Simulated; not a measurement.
A periodic model of amorphous C95H4 on diamond (001): Atoms 1 to 99 are the crystal's; the lateral cell is the crystal's, and c was relaxed.

```
CELL_PARAMETERS angstrom
      7.57640     0.00000     0.00000
      0.00000     7.57640     0.00000
      0.00000     0.00000    24.58912
ATOMIC_POSITIONS crystal
  C  0.01003 0.99743 0.01535
  C  0.00254 0.33129 0.01636
  C  0.00120 0.65938 0.01531
  C  0.32509 0.00364 0.01394
  C  0.32803 0.32282 0.01765
  C  0.33676 0.66009 0.01311
  C  0.66976 0.00354 0.01038
  C  0.66924 0.32573 0.01293
  C  0.66974 0.65896 0.00918
  C  0.00666 0.16183 0.05002
  C  0.00587 0.49568 0.04999
  C  0.00831 0.82913 0.04855
  C  0.32407 0.16075 0.05176
  C  0.32915 0.49349 0.04878
  C  0.33228 0.82999 0.04669
  C  0.67150 0.16108 0.04975
  C  0.66657 0.49385 0.04800
  C  0.66651 0.83081 0.04594
  C  0.16567 0.16087 0.08827
  C  0.16779 0.49502 0.08682
  C  0.16972 0.82788 0.08568
  C  0.50124 0.16049 0.08618
  C  0.50103 0.49474 0.08515
  C  0.50154 0.82906 0.08389
  C  0.83516 0.16072 0.08629
  C  0.83312 0.49457 0.08563
  C  0.83377 0.82873 0.08433
  C  0.16701 0.99285 0.12273
  C  0.16689 0.32803 0.12316
  C  0.16838 0.66155 0.12218
  C  0.50086 0.99345 0.12146
  C  0.50073 0.32753 0.12186
  C  0.50069 0.66174 0.12100
  C  0.83434 0.99320 0.12171
  C  0.83404 0.32762 0.12216
  C  0.83323 0.66167 0.12131
  C  0.00008 0.99216 0.15855
  C  0.99998 0.32745 0.15886
  C  0.00020 0.66115 0.15823
  C  0.33420 0.99293 0.15832
  C  0.33426 0.32708 0.15862
  C  0.33459 0.66109 0.15819
  C  0.66704 0.99295 0.15803
  C  0.66698 0.32690 0.15836
  C  0.66672 0.66119 0.15792
  C  0.99974 0.15904 0.19476
  C  0.99979 0.49351 0.19475
  C  0.99962 0.82682 0.19485
  C  0.33411 0.15916 0.19459
  C  0.33436 0.49338 0.19455
  C  0.33408 0.82724 0.19465
  C  0.66653 0.15903 0.19452
  C  0.66660 0.49334 0.19447
  C  0.66648 0.82734 0.19456
  C  0.16720 0.15858 0.23085
  C  0.16744 0.49259 0.23084
  C  0.16702 0.82667 0.23101
  C  0.49960 0.15840 0.23097
  C  0.49978 0.49260 0.23092
  C  0.49955 0.82714 0.23106
  C  0.83278 0.15849 0.23097
  C  0.83295 0.49278 0.23094
  C  0.83281 0.82686 0.23110
  C  0.16715 0.99327 0.26774
  C  0.16683 0.32365 0.26704
  C  0.16721 0.65956 0.26678
  C  0.49938 0.99332 0.26808
  C  0.49891 0.32322 0.26711
  C  0.49935 0.66034 0.26678
  C  0.83297 0.99331 0.26798
  C  0.83214 0.32348 0.26710
  C  0.83238 0.66011 0.26686
  C  0.00157 0.99374 0.30424
  C  0.99993 0.32342 0.30300
  C  0.00037 0.65936 0.30251
  C  0.33238 0.99226 0.30501
  C  0.33268 0.32221 0.30383
  C  0.33368 0.65887 0.30325
  C  0.66543 0.99261 0.30469
  C  0.66396 0.32306 0.30324
  C  0.66442 0.65950 0.30278
  C  0.00116 0.16009 0.34185
  C  0.99658 0.49014 0.33699
  C  0.00364 0.82679 0.33927
  C  0.33153 0.15689 0.34294
  C  0.33165 0.48958 0.33815
  C  0.33442 0.82491 0.34072
  C  0.66511 0.15895 0.34191
  C  0.66024 0.49057 0.33742
  C  0.66674 0.82462 0.34014
  C  0.16556 0.16090 0.38161
  C  0.16383 0.49040 0.37225
  C  0.16985 0.82375 0.37729
  C  0.49654 0.15484 0.37986
  C  0.49895 0.48936 0.37495
  C  0.50286 0.81915 0.37816
  C  0.83531 0.16214 0.37768
  C  0.82043 0.49202 0.37198
  C  0.83728 0.82362 0.37443
  C  0.97212 0.24012 0.73563
  C  0.42296 0.44805 0.63675
  C  0.48322 0.36780 0.92633
  C  0.13416 0.46753 0.57435
  C  0.09907 0.48435 0.63185
  C  0.54690 0.93701 0.82005
  C  0.83500 0.54274 0.74271
  C  0.85295 0.00047 0.97487
  C  0.99091 0.60564 0.43372
  C  0.85577 0.72088 0.71979
  C  0.89180 0.17233 0.88798
  C  0.26391 0.51738 0.65858
  C  0.48635 0.03857 0.91217
  C  0.49293 0.64879 0.97577
  C  0.46363 0.06532 0.78781
  C  0.81917 0.31724 0.53177
  C  0.35244 0.96758 0.45754
  C  0.29896 0.28166 0.50337
  C  0.82458 0.34009 0.41238
  C  0.93684 0.84909 0.88491
  C  0.23060 0.64959 0.80017
  C  0.45084 0.03732 0.73185
  C  0.39628 0.23251 0.80930
  C  0.48268 0.56001 0.92075
  C  0.50954 0.21979 0.89128
  C  0.92240 0.41604 0.71541
  C  0.74631 0.89579 0.49634
  C  0.22256 0.99830 0.66415
  C  0.94021 0.86459 0.49273
  C  0.72707 0.33944 0.58492
  C  0.50953 0.98227 0.41795
  C  0.89149 0.32513 0.85119
  C  0.72123 0.53137 0.79135
  C  0.70138 0.84206 0.72827
  C  0.94418 0.41685 0.50606
  C  0.93436 0.69458 0.84928
  C  0.84272 0.99217 0.41230
  C  0.56420 0.25605 0.57545
  C  0.48474 0.28265 0.98130
  C  0.84636 0.82716 0.94011
  C  0.41193 0.33598 0.59261
  C  0.65173 0.95060 0.54463
  C  0.29173 0.97904 0.55825
  C  0.16079 0.20479 0.74888
  C  0.32215 0.78589 0.48420
  C  0.33372 0.62630 0.44628
  C  0.00035 0.96444 0.44854
  C  0.32279 0.37858 0.45047
  C  0.28857 0.11959 0.70884
  C  0.53621 0.57109 0.77456
  C  0.35001 0.98239 0.61832
  C  0.56262 0.12882 0.52970
  C  0.74870 0.43531 0.63620
  C  0.72707 0.37378 0.82845
  C  0.04825 0.73984 0.52760
  C  0.49255 0.32871 0.41480
  C  0.91071 0.00658 0.85919
  C  0.84249 0.65493 0.40513
  C  0.85163 0.66437 0.97765
  C  0.16278 0.65225 0.40959
  C  0.56061 0.28694 0.83881
  C  0.78282 0.69344 0.81956
  C  0.68781 0.96461 0.44695
  C  0.48248 0.06181 0.97475
  C  0.64777 0.88138 0.59583
  C  0.57980 0.47350 0.66740
  C  0.15959 0.34201 0.41470
  C  0.70910 0.86044 0.79296
  C  0.41280 0.62650 0.81593
  C  0.22800 0.81936 0.53217
  C  0.37094 0.09460 0.51027
  C  0.85241 0.00166 0.80208
  C  0.48935 0.64864 0.40965
  C  0.08262 0.57591 0.83476
  C  0.26779 0.35755 0.55630
  C  0.52285 0.93751 0.63726
  C  0.86168 0.17447 0.94200
  C  0.17206 0.98661 0.41902
  C  0.49585 0.88618 0.87558
  C  0.06825 0.39599 0.83123
  C  0.66018 0.31853 0.44597
  C  0.08776 0.88120 0.66859
  C  0.31118 0.59407 0.70831
  C  0.88295 0.12427 0.76483
  C  0.98373 0.40540 0.44592
  C  0.84673 0.32941 0.97880
  C  0.68335 0.23918 0.49519
  C  0.56856 0.93265 0.69834
  C  0.02738 0.55999 0.53541
  C  0.93263 0.45960 0.65689
  C  0.18785 0.67599 0.74355
  C  0.49214 0.54857 0.71987
  C  0.47047 0.68207 0.87502
  C  0.21185 0.27959 0.79888
  C  0.03244 0.77156 0.71486
  H  0.33464 0.23810 0.68608
  H  0.73067 0.76718 0.60496
  H  0.71007 0.82277 0.92501
  H  0.03886 0.82825 0.62983
```

Calculation: PBE, scalar-relativistic without spin-orbit coupling (plane waves to 420 eV, PAW).

The film was packed at random, melted and quenched on the CHGNet potential while the crystal's atoms were held, annealed with the faces free, and all was then relaxed with DFT. The hot cell started wider than the set density and was brought back towards it in steps. It is the lowest in DFT energy of 3 quenches. It is a model cell: composition and starting density were chosen by hand. No dispersion term was used.

Neighbours within C-C 1.78 Å, C-H 1.28 Å, H-H 0.90 Å count as bonded.

Problem. Which bonds join crystal and film, and how many per nm² of interface (two interfaces a cell)?

Solution. C-C: 30 (26.1 per nm²).

Problem. Give the coordination and bond lengths of the film's atoms.

Solution. 
```
Property                                                Value
----------------------  -------------------------------------
Mean coordination of C  3.18 (1 with 2, 76 with 3, 18 with 4)
Mean coordination of H                        1.00 (4 with 1)
Mean C-C bond                        1.484 Å (spread 0.073 Å)
Mean C-H bond                        1.101 Å (spread 0.008 Å)
Bond angle at C                      mean 115.6°, spread 9.9°
```
